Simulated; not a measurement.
Most stable of the computed structures of the (100) surface of alpha tin against the chemical potentials. Δμ(H) counts from half an H2 molecule at 0 K. Candidates: 1 pair of surface atoms bonded, no caps; unpaired: 0 pairs of surface atoms bonded, H on every dangling bond; 1 pair of surface atoms bonded, H on 1 of 2 dangling bonds, none on a paired Sn at depth 0.0 Å [spin start, no net moment]; 1 pair of surface atoms bonded, H on every dangling bond; started unpaired with no caps, but relaxed to a bonded pair buckled by 1.1 Å, so in effect the first candidate again and counted as that [spin start, no net moment]. Reservoirs: Sn: beta tin. These are constructed structures in small cells; real faces may alloy, dewet or reconstruct in larger ones, and not all known structures of the face are among them. Slabs of about 16 Å with all that they carry, Fermi-Dirac smearing of 0.025 eV. Bottom of the slabs: built like the top, H on every dangling bond, free. Relaxed from the named starts with such symmetry as they have, on meshes of like density; energies extrapolated to zero smearing; no spin-orbit coupling, no U. Spin-polarised runs, if any, are marked in brackets, and their order is one that fits the cell; the others ran without spin.

These are PBE (plane waves to 420 eV, PAW) values and carry that method's errors.

```json
[
 {"Δμ(H) (eV)": "-2.0", "lowest structure": "1 pair of surface atoms bonded, no caps"},
 {"Δμ(H) (eV)": "-1.5", "lowest structure": "1 pair of surface atoms bonded, no caps"},
 {"Δμ(H) (eV)": "-1.0", "lowest structure": "1 pair of surface atoms bonded, no caps"},
 {"Δμ(H) (eV)": "-0.5", "lowest structure": "1 pair of surface atoms bonded, no caps"},
 {"Δμ(H) (eV)": "0.0", "lowest structure": "[?]"}
]
```

Task: Complete the blank.

Result: 
- 0.0, lowest structure: 1 pair of surface atoms bonded, H on every dangling bond
